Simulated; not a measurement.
Base system: InP in the zinc blende structure (space group F-43m, No. 216; a = 5.9598 Å). Axes: x, y, z lie along the cube axes.

(Cell as relaxed with PBE.)

Levels (PAW, earlier PAW set): PBE (420 eV, scalar-relativistic without spin-orbit coupling); r2SCAN (500 eV, no SOC).

Each level relaxes its own structure.

| base | PBE | r2SCAN |
|---|---|---|
| volume per atom | 26.46 Å³ | 25.77 Å³ |
| lattice parameter a | 5.960 Å | 5.907 Å |
| band gap | 0.44 eV | 1.02 eV |

One thing is altered: biaxial strain −1.22 %, plane normal [001], relaxed out of plane (Cartesian); in-plane vectors clamped, the third vector and the atoms free.

| quantity | PBE | r2SCAN |
|---|---|---|
| out-of-plane strain | +1.27 % | +1.33 % |
| pressure (mean of the normal stresses, compression positive) | 7.1 kbar | 7.9 kbar |
| valence-band top at Γ (three highest levels, from the VBM) | 0.00, 0.00, -0.12 eV | 0.00, 0.00, -0.13 eV |
| electron mass | 0.046 mₑ out of plane, 0.039 mₑ in plane (at Γ) | 0.080 mₑ out of plane, 0.075 mₑ in plane (at Γ) |
| band gap | 0.46 eV | 1.04 eV |

PBE's out-of-plane strain lies 0.06 % below r2SCAN's; PBE's pressure lies 0.8 kbar below r2SCAN's; PBE's band gap lies 0.58 eV below r2SCAN's. Neither level is exact; r2SCAN is the comparison here, not a measurement.

Effective masses come from finite differences of ±0.01 Å⁻¹. Stability against distortions was not tested.
